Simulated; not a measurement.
**B on the Si site in metastable alpha cristobalite**

The numbers are results of PBE, PAW (plane waves to 420 eV), not measurements. The supercell holds 96 host sites (2×2×2 repeats of a cell of 12 atoms), with a 2×2×2 shifted k-point sampling for the final energies. Site at the start: the Si site. Energies of charged states are corrected for periodic images (point charge plus alignment at distant sites). Dielectric constants: PBE linear response of the host. Host gap at this level: 5.51 eV. Finite-size and sampling errors can reach tenths of an eV here. PBE underestimates the host's gap, which shifts levels and can delocalise carriers. Spin–orbit coupling is left out. Each state is the lowest found from its start.

Formation energies E_f are given with the Fermi level at the valence-band maximum. Chemical conditions: O-rich (Δμ(Si) = -8.35 eV, Δμ(B) = -5.92 eV, bounded by B2O3 (P3_121); only phases computed here count, gases as isolated molecules at 0 K). Reference phases: B: alpha boron, Si: silicon.

Charges with a result: +1, 0, −1. Others weren't obtained, and one of them could lie lower, also by skipping a charge.

```
charge         moment (μB)  largest move off a lattice site (Å)  image correction with alignment (eV)  E_f, O-rich (eV)
------  ------------------  -----------------------------------  ------------------------------------  ----------------
+1†     not spin-polarised                                 0.34                                  0.17                 –
0                      1.0                                 0.28                                  0.00              1.73
−1      not spin-polarised                                 0.23                                  0.46              2.75
```

† Not settled in this cell, so no level is given: charge +1: carriers not clearly localised, level within 0.1 eV of a band edge or past it.

Transition levels above the valence-band maximum: ε(0/−1) = 1.02 eV. With a charge missing or unsettled, these needn't be thermodynamic levels.

Flagged in the runs: a doubtful potential alignment, a host whose relaxation on this sampling wasn't shown to rest, a strain field that reaches the edge of the cell.

All states together cost about 2.3 core-hours (a rough figure).
